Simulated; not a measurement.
# B interstitial (zinc-blende BP host)

Method: PBE, PAW (plane waves to 420 eV). Cell: 64 sites, 2×2×2; final energies on a 2×2×2 shifted mesh. Site at the start: void with 4B nearest. Energies of charged states are corrected for periodic images (point charge plus alignment at distant sites). Dielectric constants: PBE linear response of the host. Host gap at this level: 1.25 eV. These values are not converged in cell size to better than tenths of an eV. Levels are measured in PBE's own, too narrow, gap. Spin–orbit coupling is left out. Each state is the lowest found from its start.

Formation energies E_f are given with the Fermi level at the valence-band maximum. Chemical conditions: B-rich (Δμ(B) = -0.24 eV, bounded by B12P2 (R-3m), B6P (R-3m); only phases computed here count, gases as isolated molecules at 0 K); P-rich (Δμ(B) = -0.86 eV; only phases computed here count, gases as isolated molecules at 0 K). Reference phases: B: alpha boron.

The name describes the start; the neighbours show where the added atom ended.

```json
[
 {"charge": "+3*", "moment (μB)": "not spin-polarised", "largest move off a lattice site (Å)": "0.07", "neighbours of the added atom at the end (Å)": "B 1.93, B 1.93, B 1.93, B 1.93", "image correction with alignment (eV)": "–", "E_f, B-rich (eV)": "–", "E_f, P-rich (eV)": "–"},
 {"charge": "+2†", "moment (μB)": "1.0", "largest move off a lattice site (Å)": "0.11", "neighbours of the added atom at the end (Å)": "B 1.84, B 1.84, B 1.84, P 2.02, P 2.02, P 2.02", "image correction with alignment (eV)": "1.07", "E_f, B-rich (eV)": "–", "E_f, P-rich (eV)": "–"},
 {"charge": "+1", "moment (μB)": "not spin-polarised", "largest move off a lattice site (Å)": "0.11", "neighbours of the added atom at the end (Å)": "B 1.85, B 1.85, B 1.85, P 1.95, P 1.95, P 1.95", "image correction with alignment (eV)": "0.33", "E_f, B-rich (eV)": "5.57", "E_f, P-rich (eV)": "6.18"},
 {"charge": "0†", "moment (μB)": "fractional", "largest move off a lattice site (Å)": "0.10", "neighbours of the added atom at the end (Å)": "B 1.84, B 1.84, B 1.84, P 1.96, P 1.97, P 1.97", "image correction with alignment (eV)": "0.00", "E_f, B-rich (eV)": "6.40", "E_f, P-rich (eV)": "7.01"}
]
```

* At this level the carrier isn't localised at the defect: at charge +3 holes occupy the valence band. Such a state is shallow or no state of the defect, and this cell gives it no level.

† Not settled in this cell, so no level is given: charge +2: level within 0.1 eV of a band edge or past it; charge 0: fractional moment, a level filled in part.

Starting moments that weren't kept: charge 0 began with 1 μB and ended with 0.5.

No other site or start that was run ended lower by more than 0.1 eV.
